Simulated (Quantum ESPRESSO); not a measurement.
## Worked example: self-consistent single point of Sc3Nb (I4/mmm, 4 atoms in the cell) in Quantum ESPRESSO

Method of the run: LDA (PZ), PSlibrary PAW (LDA) pseudopotentials (plane waves; Quantum ESPRESSO).

The input file:

```fortran
&control
    calculation = 'scf'
    prefix = 'Sc3Nb'
    outdir = './work'
    pseudo_dir = './'
    tprnfor = .true.
    tstress = .true.
/
&system
    ibrav = 0
    nat = 4
    ntyp = 2
    ecutwfc = 55
    ecutrho = 440
    occupations = 'smearing'
    smearing = 'marzari-vanderbilt'
    degauss = 0.0099958
/
&electrons
    conv_thr = 1.0d-10
    mixing_beta = 0.4
/
ATOMIC_SPECIES
Sc    44.9559  Sc.pz-spn-kjpaw_psl.1.0.0.UPF
Nb    92.9064  Nb.pz-spn-kjpaw_psl.1.0.0.UPF
ATOMIC_POSITIONS crystal
Sc    0.75000000    0.25000000    0.50000000
Sc    0.25000000    0.75000000    0.50000000
Sc    0.50000000    0.50000000    0.00000000
Nb    0.00000000    0.00000000    0.00000000
K_POINTS automatic
6 6 6  0 0 0
CELL_PARAMETERS bohr
  -4.21321998     4.21321998     8.41883382
   4.21321998    -4.21321998     8.41883382
   4.21321998     4.21321998    -8.41883382
```

Log, with long lists cut:

```
     file Sc.pz-spn-kjpaw_psl.1.0.0.UPF: wavefunction(s)  3S 3P 3D renormalized
     file Nb.pz-spn-kjpaw_psl.1.0.0.UPF: wavefunction(s)  4S 4P 4D renormalized
     Message from routine setup:
     using ibrav=0 with symmetry is DISCOURAGED, use correct ibrav instead
     G-vector sticks info
     --------------------
     sticks:   dense  smooth     PW     G-vecs:    dense   smooth      PW
     Sum        3515    1759    571                93221    33027    6219

     bravais-lattice index     =            0
     lattice parameter (alat)  =      10.3140  a.u.
     unit-cell volume          =     597.7784 (a.u.)^3
     number of atoms/cell      =            4
     number of atomic types    =            2
     number of electrons       =        46.00
     number of Kohn-Sham states=           28
     kinetic-energy cutoff     =      55.0000  Ry
     charge density cutoff     =     440.0000  Ry
     scf convergence threshold =      1.0E-10
     mixing beta               =       0.4000
     number of iterations used =            8  plain     mixing
     Exchange-correlation= SLA  PZ   NOGX NOGC
                           (   1   1   0   0   0   0   0)

     crystal axes: (cart. coord. in units of alat)
               a(1) = (  -0.408494   0.408494   0.816251 )
               a(2) = (   0.408494  -0.408494   0.816251 )
               a(3) = (   0.408494   0.408494  -0.816251 )

     reciprocal axes: (cart. coord. in units 2 pi/alat)
               b(1) = (  0.000000  1.224008  0.612557 )
               b(2) = (  1.224008  0.000000  0.612557 )
               b(3) = (  1.224008  1.224008  0.000000 )

     ./Sc.pz-spn-kjpaw_psl.1.0.0.UPF
     Pseudo is Projector augmented-wave + core cor, Zval = 11.0
     Shape of augmentation charge: PSQ
     Using radial grid of 1173 points,  6 beta functions with:
     Q(r) pseudized with 0 coefficients

     ./Nb.pz-spn-kjpaw_psl.1.0.0.UPF
     Pseudo is Projector augmented-wave + core cor, Zval = 13.0
     Shape of augmentation charge: PSQ
     Using radial grid of 1227 points,  6 beta functions with:
     Q(r) pseudized with 0 coefficients

     atomic species   valence    mass     pseudopotential
     Sc               11.00    44.95590     Sc( 1.00)
     Nb               13.00    92.90640     Nb( 1.00)

     16 Sym. Ops., with inversion, found

   Cartesian axes

     site n.     atom                  positions (alat units)
         1        Sc     tau(   1) = (   0.0000000   0.4084941   0.4081253  )
         2        Sc     tau(   2) = (   0.4084941   0.0000000   0.4081253  )
         3        Sc     tau(   3) = (   0.0000000   0.0000000   0.8162507  )
         4        Nb     tau(   4) = (   0.0000000   0.0000000   0.0000000  )

     number of k points=    30  Marzari-Vanderbilt smearing, width (Ry)=  0.0100
                       cart. coord. in units 2pi/alat
        k(    1) = (   0.0000000   0.0000000   0.0000000), wk =   0.0092593
        k(    2) = (   0.2040013   0.2040013   0.0000000), wk =   0.0370370
        k(    3) = (   0.4080027   0.4080027   0.0000000), wk =   0.0370370
   [... 27 lines left out ...]

     Dense  grid:    93221 G-vectors     FFT dimensions: (  72,  72,  72)

     Smooth grid:    33027 G-vectors     FFT dimensions: (  50,  50,  50)

     Initial potential from superposition of free atoms

     starting charge      45.9924, renormalised to      46.0000

     Self-consistent Calculation

     iteration #  1     ecut=    55.00 Ry     beta= 0.40
     Davidson diagonalization with overlap
     ethr =  1.00E-02,  avg # of iterations =  2.0

     Threshold (ethr) on eigenvalues was too large:
     Diagonalizing with lowered threshold

     Davidson diagonalization with overlap
     ethr =  7.51E-04,  avg # of iterations =  5.0

     total energy              =    -786.25985900 Ry
     estimated scf accuracy    <       0.22038183 Ry

     iteration #  2     ecut=    55.00 Ry     beta= 0.40
     Davidson diagonalization with overlap
     ethr =  4.79E-04,  avg # of iterations =  8.6

     total energy              =    -786.25345881 Ry
     estimated scf accuracy    <       1.11601831 Ry

     iteration #  3     ecut=    55.00 Ry     beta= 0.40
     Davidson diagonalization with overlap
     ethr =  4.79E-04,  avg # of iterations =  4.5

     total energy              =    -786.31846120 Ry
     estimated scf accuracy    <       0.05620030 Ry

   [... 31 blocks of this kind left out ...]

     iteration # 35     ecut=    55.00 Ry     beta= 0.40
     Davidson diagonalization with overlap
     ethr =  1.08E-12,  avg # of iterations =  7.8

     total energy              =    -786.36011685 Ry
     estimated scf accuracy    <          1.3E-10 Ry

     iteration # 36     ecut=    55.00 Ry     beta= 0.40
     Davidson diagonalization with overlap
     ethr =  2.83E-13,  avg # of iterations =  7.2

     End of self-consistent calculation

          k = 0.0000 0.0000 0.0000 (  4071 PWs)   bands (ev):

   -43.0960 -37.5893 -37.4982 -37.4746 -19.2391 -19.2391 -19.2051 -16.6685
   -16.5785 -16.5785 -16.4709 -16.4709 -16.3767 -16.2776 -16.2701 -16.2701
     5.8084   9.0499   9.7623   9.8769  10.4063  10.7667  10.7667  11.4951
    11.4951  12.5512  12.5960  12.5960

          k = 0.2040 0.2040 0.0000 (  4100 PWs)   bands (ev):

   -43.0960 -37.5802 -37.4994 -37.4825 -19.2443 -19.2353 -19.2040 -16.6958
   -16.5401 -16.5069 -16.5052 -16.4859 -16.3454 -16.3451 -16.2919 -16.2642
     6.3273   9.4329  10.0854  10.1087  10.2214  10.6470  10.7872  11.0516
    11.7515  12.2413  12.7366  12.7594

   [... 28 blocks of this kind left out ...]

     the Fermi energy is    11.2541 ev

!    total energy              =    -786.36011685 Ry
     estimated scf accuracy    <          1.2E-11 Ry
     smearing contrib. (-TS)   =      -0.00002701 Ry
     internal energy E=F+TS    =    -786.36008984 Ry

     The total energy is F=E-TS. E is the sum of the following terms:
     one-electron contribution =    -123.54509067 Ry
     hartree contribution      =      77.54591204 Ry
     xc contribution           =     -70.26156437 Ry
     ewald contribution        =    -288.73507948 Ry
     one-center paw contrib.   =    -381.36426736 Ry

     convergence has been achieved in  36 iterations

     Forces acting on atoms (cartesian axes, Ry/au):

     atom    1 type  1   force =    -0.00000000   -0.00000000    0.00000000
   [... zero for the other atoms too ...]

     Total force =     0.000000     Total SCF correction =     0.000000

          total   stress  (Ry/bohr**3)                   (kbar)     P=      -72.22
  -0.00049817   0.00000000  -0.00000000          -73.28        0.00       -0.00
   0.00000000  -0.00049817   0.00000000            0.00      -73.28        0.00
  -0.00000000   0.00000000  -0.00047657           -0.00        0.00      -70.11

   JOB DONE.
```

The run converged in 36 iterations.

The starting cell comes from a database of computed structures (which also holds hypothetical and non-ambient phases and stackings), without a prior relaxation at this level. Spin polarisation is off. With a pressure of about -7 GPa the cell is away from its equilibrium volume at this level.

Cost on one core of a shared machine: roughly 6 min.
